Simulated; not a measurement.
**A computed series for TlBr: response to strain**

Start from TlBr in the CsCl type structure (space group Pm-3m, No. 221).

```
TlBr
1.0
    4.05322     0.00000     0.00000
    0.00000     4.05322     0.00000
    0.00000     0.00000     4.05322
Tl Br
1 1
Direct
  0.00000   0.00000   0.00000
  0.50000   0.50000   0.50000
```

Cartesian axes are those of the cell as printed.

Strains are applied to the cell and any free atomic positions relax.

Method: PBE (PAW, no SOC).

Notes on the quantities. pressure: mean of the normal stresses, compression positive.

```
variant                         volume per atom  band gap   pressure
------------------------------  ---------------  --------  ---------
base                                   33.29 Å³   1.99 eV  -0.01 GPa
uniaxial strain ε_zz = −3.00 %         32.30 Å³       ___        ___
uniaxial strain ε_zz = −2.50 %         32.46 Å³   1.81 eV   0.52 GPa
uniaxial strain ε_zz = −2.00 %         32.63 Å³   1.85 eV   0.41 GPa
uniaxial strain ε_zz = −1.50 %         32.79 Å³   1.89 eV   0.30 GPa
uniaxial strain ε_zz = −1.00 %         32.96 Å³   1.92 eV   0.19 GPa
uniaxial strain ε_zz = −0.50 %         33.13 Å³   1.96 eV   0.09 GPa
uniaxial strain ε_zz = +1.00 %         33.63 Å³   1.98 eV  -0.20 GPa
uniaxial strain ε_zz = +1.50 %         33.79 Å³   1.97 eV  -0.29 GPa
uniaxial strain ε_zz = +2.50 %         34.13 Å³   1.96 eV  -0.46 GPa
```

**Question.** Complete the table.

**Answer.** 
- uniaxial strain ε_zz = −3.00 %, band gap: 1.78 eV
- uniaxial strain ε_zz = −3.00 %, pressure: 0.64 GPa

Spin-orbit coupling, missing from the scalar runs, can matter with Tl. Semilocal Kohn–Sham gaps tend to fall short of experiment. Stability against distortions was not tested.
